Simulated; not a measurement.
A structure of (B,Al)N alloy cell Al3B5N8 (wurtzite start) off equilibrium:

```
CELL_PARAMETERS angstrom
      5.73930    -0.10832     0.13377
     -2.96355     4.91101    -0.13456
      0.21764    -0.12725     9.01668
ATOMIC_POSITIONS crystal
  B  0.17110 0.34296 0.00719
  Al 0.16482 0.32768 0.48515
  Al 0.16864 0.84797 0.99981
  B  0.16149 0.82597 0.50237
  Al 0.66482 0.32768 0.98515
  B  0.67110 0.34296 0.50719
  B  0.66149 0.82597 0.00237
  Al 0.66864 0.84797 0.49982
  B  0.38645 0.11353 0.27374
  B  0.33432 0.18151 0.74399
  B  0.31763 0.66333 0.24437
  Al 0.32406 0.66504 0.75241
  B  0.83432 0.18151 0.24399
  B  0.88645 0.11353 0.77374
  Al 0.82407 0.66504 0.25241
  B  0.81763 0.66333 0.74437
  N  0.13810 0.35936 0.18038
  N  0.14805 0.29882 0.69290
  N  0.19509 0.84834 0.20136
  N  0.15603 0.84467 0.68136
  N  0.64805 0.29881 0.19290
  N  0.63810 0.35936 0.68039
  N  0.65603 0.84467 0.18136
  N  0.69509 0.84834 0.70136
  N  0.35196 0.14890 0.43680
  N  0.31668 0.18883 0.92325
  N  0.31856 0.68251 0.42648
  N  0.34700 0.66058 0.95240
  N  0.81668 0.18883 0.42325
  N  0.85196 0.14890 0.93680
  N  0.84700 0.66058 0.45240
  N  0.81856 0.68251 0.92648
```

All values below come from PBE (plane waves to 420 eV, PAW). Scalar-relativistic, without spin–orbit coupling. Its k-point mesh 4×4×2, Fermi–Dirac width 0.01 eV.

### Question
What forces act on the atoms (eV/Å, in the order given), and what is the pressure?

### Answer
```json
[
 {"atom": "B1", "Fx": "-0.129", "Fy": "0.024", "Fz": "-0.092"},
 {"atom": "Al2", "Fx": "-0.174", "Fy": "-0.212", "Fz": "-0.192"},
 {"atom": "Al3", "Fx": "0.004", "Fy": "0.231", "Fz": "-0.281"},
 {"atom": "B4", "Fx": "0.024", "Fy": "0.124", "Fz": "0.019"},
 {"atom": "Al5", "Fx": "-0.174", "Fy": "-0.212", "Fz": "-0.192"},
 {"atom": "B6", "Fx": "-0.129", "Fy": "0.024", "Fz": "-0.092"},
 {"atom": "B7", "Fx": "0.024", "Fy": "0.124", "Fz": "0.019"},
 {"atom": "Al8", "Fx": "0.004", "Fy": "0.231", "Fz": "-0.281"},
 {"atom": "B9", "Fx": "-0.820", "Fy": "0.524", "Fz": "-0.211"},
 {"atom": "B10", "Fx": "-0.240", "Fy": "-0.154", "Fz": "0.284"},
 {"atom": "B11", "Fx": "0.095", "Fy": "0.291", "Fz": "0.247"},
 {"atom": "Al12", "Fx": "0.076", "Fy": "0.095", "Fz": "0.038"},
 {"atom": "B13", "Fx": "-0.240", "Fy": "-0.154", "Fz": "0.284"},
 {"atom": "B14", "Fx": "-0.820", "Fy": "0.524", "Fz": "-0.211"},
 {"atom": "Al15", "Fx": "0.076", "Fy": "0.095", "Fz": "0.038"},
 {"atom": "B16", "Fx": "0.095", "Fy": "0.291", "Fz": "0.247"},
 {"atom": "N17", "Fx": "0.209", "Fy": "-0.122", "Fz": "-0.044"},
 {"atom": "N18", "Fx": "0.248", "Fy": "-0.251", "Fz": "0.158"},
 {"atom": "N19", "Fx": "0.251", "Fy": "-0.136", "Fz": "0.207"},
 {"atom": "N20", "Fx": "-0.054", "Fy": "-0.007", "Fz": "0.002"},
 {"atom": "N21", "Fx": "0.248", "Fy": "-0.251", "Fz": "0.158"},
 {"atom": "N22", "Fx": "0.209", "Fy": "-0.122", "Fz": "-0.044"},
 {"atom": "N23", "Fx": "-0.054", "Fy": "-0.007", "Fz": "0.002"},
 {"atom": "N24", "Fx": "0.251", "Fy": "-0.136", "Fz": "0.207"},
 {"atom": "N25", "Fx": "0.547", "Fy": "-0.218", "Fz": "-0.426"},
 {"atom": "N26", "Fx": "-0.023", "Fy": "0.140", "Fz": "-0.041"},
 {"atom": "N27", "Fx": "-0.158", "Fy": "-0.053", "Fz": "0.247"},
 {"atom": "N28", "Fx": "0.144", "Fy": "-0.276", "Fz": "0.087"},
 {"atom": "N29", "Fx": "-0.023", "Fy": "0.140", "Fz": "-0.041"},
 {"atom": "N30", "Fx": "0.547", "Fy": "-0.218", "Fz": "-0.426"},
 {"atom": "N31", "Fx": "0.144", "Fy": "-0.276", "Fz": "0.087"},
 {"atom": "N32", "Fx": "-0.158", "Fy": "-0.053", "Fz": "0.247"}
]
```

Pressure: 0.78 GPa.
